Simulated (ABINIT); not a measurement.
Short convergence ladders for the (111) slab of Be2B (cut from a parent of space group no. 225; 6 atoms in the cell)

```xyz
6
Lattice="3.2438 0.0000 0.0000 1.6219 2.8092 0.0000 0.0000 0.0000 17.9729" Properties=species:S:1:pos:R:3 pbc="T T T"
B      3.2438     1.8728     7.6621
B      0.0000     0.0000    10.3107
Be     0.0000     0.0000     8.3243
Be     1.6219     0.9364     7.0000
Be     1.6219     0.9364    10.9729
Be     3.2438     1.8728     9.6486
```

Base method: PBEsol, PAW (JTH v2.0 PBE PAW, files made for PBE) (plane waves; ABINIT).

Base settings: pseudos = [B.GGA_PBE-JTH.xml, Be.GGA_PBE-JTH.xml]; ecut = 40 Ry; pawecutdg = 80 Ry; pawxcdev = 0; ixc = -116133; occopt = 3; tsmear = 0.1 eV; ngkpt = 5 5 1; nshiftk = 1; shiftk = 0 0 0.

The count of work is k-points × plane waves × bands × iterations; it is no time. Core times come from one kind of shared machine, to one figure; runs under 30 s give none.

**The vacuum**

All steps have a single k-point across the vacuum. Where the vacuum is thin, the slabs' states overlap and bands disperse along that axis, so those rows mix the slabs' true interaction with the error of sampling it at one point; their signs don't show whether the slabs attract or repel.

The mesh stays at the base's, so the ladder's end is converged at best in this setting alone.

Only quantities that move along the ladder and can be compared are tabulated.

```tsv
vacuum between outermost atoms (Å)	free energy less the last step's (meV/atom)	largest difference of a force vector from the last step's (eV/Å)
3.0	-34.78	0.643
4.0	15.22	0.235
5.0	10.67	0.130
6.0	4.65	0.057
7.0	1.77	0.036
10.0	0.00	0.025
14.0	0.01	0.017
20.0	-0.11	0.008
30.0	0.00	0.000
```

Smallest vacuum between outermost atoms (Å) that holds the free energy within 1 meV/atom of the last step, with all finer ones: 10.0; the step before is off by 1.8 meV/atom.

**The k-point mesh**

Only quantities that move along the ladder and can be compared are tabulated.

| ngkpt | free energy less the last step's (meV/atom) | largest difference of a force vector from the last step's (eV/Å) | count of work / last | core time / last (rough) |
|---|---|---|---|---|
| 2 2 1 | 83.45 | 0.665 | 0.018 | 0.2 |
| 3 3 1 | -4.96 | 0.586 | 0.058 | 0.2 |
| 4 4 1 | -27.22 | 0.060 | 0.068 | 0.2 |
| 5 5 1 | 2.28 | 0.152 | 0.090 | 0.4 |
| 7 7 1 | -0.33 | 0.058 | 0.14 | 0.3 |
| 10 10 1 | -0.75 | 0.006 | 0.25 | 0.3 |
| 14 14 1 | -0.39 | 0.015 | 0.43 | 0.5 |
| 16 16 1 | 0.08 | 0.006 | 0.54 | 0.7 |
| 22 22 1 | 0.00 | 0.000 | 1.0 | 1 |

Coarsest ngkpt that holds the free energy within 1 meV/atom of the last step, with all finer ones: 7 7 1, at 0.14 of the last step's count of work and about 0.3 of the last step's time; the step before is off by 2.3 meV/atom.

**The plane-wave cutoff**

Moved along: pawecutdg.

The mesh stays at the base's, so the ladder's end is converged at best in this setting alone.

Only quantities that move along the ladder and can be compared are tabulated.

| ecut | free energy less the last step's (meV/atom) | largest difference of a force vector from the last step's (eV/Å) | count of work / last | core time / last (rough) |
|---|---|---|---|---|
| 20 Ry | 1191.94 | 0.010 | 0.11 | 0.3 |
| 24 Ry | 355.45 | 0.030 | 0.15 | 0.3 |
| 28 Ry | 100.96 | 0.016 | 0.19 | 0.5 |
| 34 Ry | 20.74 | 0.004 | 0.26 | 0.3 |
| 40 Ry | 13.93 | 0.014 | 0.31 | 0.8 |
| 48 Ry | 10.52 | 0.002 | 0.44 | 0.6 |
| 60 Ry | 3.04 | 0.003 | 0.62 | 0.4 |
| 80 Ry | 0.00 | 0.000 | 1.0 | 1 |

Coarsest ecut that holds the forces within 0.02 eV/Å of the last step, with all finer ones: 28 Ry, at 0.19 of the last step's count of work; the step before is off by 0.030 eV/Å.

Coarsest ecut that holds the free energy within 5 meV/atom: not settled: the last two steps still differ by 3.0 meV/atom, over half the tolerance, so the ladder does not show it.

On the base run: the starting cell comes from a database of computed structures (which also holds hypothetical and non-ambient phases and stackings), without a prior relaxation at this level. The slab is cut from that crystal, and its faces are unrelaxed. Its lattice was rescaled by up to half a per cent. Spin polarisation is off, though cut faces can carry moments; the slab shows no gap. The potentials were made for another functional than the one used. In the base run, forces exceed 1 eV/Å. Without a gap this mesh is coarse (it stands for a supercell whose shortest in-plane vector is 16 Å).
